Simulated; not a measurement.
# SiO2: uniaxial strain ε_zz = +3.42 %

The parent structure is SiO2 (space group P4_12_12, No. 92; a = 5.083 Å, c = 7.098 Å). Axes: x, y, z lie along a, b, c of the conventional cell.

The change: uniaxial strain ε_zz = +3.42 %, all other strain components held at zero; the atoms relax in the strained cell.

Method: PBE, PAW, 420 eV (no spin-orbit coupling), earlier PAW set. Settings: 5×5×4 k-points, 0.05 eV Fermi–Dirac smearing.

The shortest interatomic distance remains 1.625 Å and the energy increases by 2.6 meV/atom. The band gap drops by 0.02 eV, from 5.52 eV to 5.50 eV and the gap character stays direct at Γ. The width of the top valence band goes up by 0.036 eV to 0.67 eV and the electron mass (principal values) changes from 0.54 mₑ (at Γ) to 0.55 mₑ (at Γ). The hole mass (principal values) changes from 1.7, 1.9, 1.9 mₑ (at Γ) to 1.6, 1.8, 1.8 mₑ (at Γ) and the valence-band top at Γ (three highest levels, from the VBM) becomes 0.00, -0.15, -0.15 eV (base: 0.00, -0.25, -0.25 eV). The largest internal atomic displacement is 0.083 Å and the stress (xx, yy, zz, yz, xz, xy; compression positive) amounts to (0.21, 0.21, -1.62, 0.00, 0.00, 0.00) GPa.

Final structure:

```xyz
12
Lattice="5.0828 0.0000 0.0000 0.0000 5.0828 0.0000 0.0000 0.0000 7.3408" Properties=species:S:1:pos:R:3 pbc="T T T"
Si     1.4626     1.4626     0.0000
Si     4.0040     1.0788     5.5056
Si     1.0788     4.0040     1.8352
Si     3.6202     3.6202     3.6704
O      1.2372     0.4183     1.2239
O      3.7786     2.1231     4.2817
O      1.3042     2.9597     0.6113
O      3.8456     4.6645     4.8943
O      4.6645     3.8456     2.4465
O      2.1231     3.7786     3.0591
O      2.9597     1.3042     6.7295
O      0.4183     1.2372     6.1169
```

Cost of the whole job for the changed cell (relaxation, final SCF and bands): very roughly 2.0 core-minutes.

Effective masses come from finite differences of ±0.01 Å⁻¹. One number stands for values within 4 % of each other. No phonon test of stability was made.
